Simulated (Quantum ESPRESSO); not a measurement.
# Pressure against volume in hcp Ru (space group 194) (Quantum ESPRESSO, PBE)

```
CELL_PARAMETERS angstrom
      2.66181     0.00000     0.00000
     -1.33091     2.30520     0.00000
      0.00000     0.00000     4.20390
ATOMIC_POSITIONS crystal
  Ru 0.66667 0.33333 0.75000
  Ru 0.33333 0.66667 0.25000
```

Method of the run: PBE, PSlibrary PAW (PBE) pseudopotentials (plane waves; Quantum ESPRESSO). Settings: ecutwfc = 78 Ry; ecutrho = 546 Ry; occupations = smearing; smearing = fd; degauss = 0.0036749 Ry; potentials = {Ru: Ru.pbe-spn-kjpaw_psl.1.0.0.UPF}; K_POINTS = automatic 25 25 14 0 0 0; conv_thr = 1e-10 Ry; mixing_beta = 0.4. The cell above is the first row's. The rows scale it uniformly. In all rows fractional positions and the k mesh are held.

| V (Å^3/atom) | P (GPa) |
|---|---|
| 12.8976 | ? |
| 13.1780 | 15.11 |
| 13.4583 | 7.38 |
| 13.7387 | 0.51 |
| 14.0191 | -5.58 |
| 14.2995 | -10.98 |
| 14.5799 | -15.76 |
| 14.8602 | -19.99 |
| 15.1406 | -23.73 |

Using a cubic, estimate the missing P at V = 12.8976 from the other rows, showing the fit.

With u = V - 14.2, the rows have u = -1.0220, -0.7417, -0.4613, -0.1809, 0.0995, 0.3799, 0.6602, 0.9406. Least squares gives P = -9.144 - 18.9030·u + 4.1407·u² - 0.5684·u³. Residuals (row less fit): 0.003, -0.006, -0.003, 0.006, 0.004, -0.001, -0.007, 0.004; standard error 0.007 (degrees of freedom: 4). The fitted pressure is zero at V0 = 13.76, where dP/dV = -22.87, so B0 = -V0·dP/dV = 315 GPa. At the withheld row, u = -1.3024, so P = -9.144 - 18.9030 × (-1.3024) + 4.1407 × (-1.3024)² - 0.5684 × (-1.3024)³ = 23.755 GPa. The calculation gives 23.81 GPa, 0.055 GPa above the prediction (0.1 % of the range of P in the table). The row lies outside the fitted rows, so this is an extrapolation. From the scatter of the fitted rows alone, a prediction at this place has a standard error of 0.018 GPa, so the miss is 3.1 times that.

Carrying the step between the two nearest rows on in a straight line would have given 22.84, off by 0.97; series whose last step already gives the withheld value aren't shown. The scan was laid around a cell of about the measured size, scaled by a guess for this functional; axis ratios and inner coordinates come from that cell. The runs keep the symmetry of the cell, so they don't test it for distortions. Spin polarisation is off. The shape of the cell and the inner coordinates aren't relaxed, so V0 and B0 belong to this uniform scaling; a relaxed crystal lies no higher in energy and is usually softer. Cutoffs and mesh are single choices, not tested for convergence of this quantity. Series with a scatter that would blur these digits, or in which a gap closes, are not shown.

The residuals aren't random: their signs run + - - + + - - +, the pattern that a missing fourth-order term leaves. Such a term also lifts the pressure above the cubic just outside the fitted rows, so the miss comes mostly from cutting the series at third order, not from numerical noise.
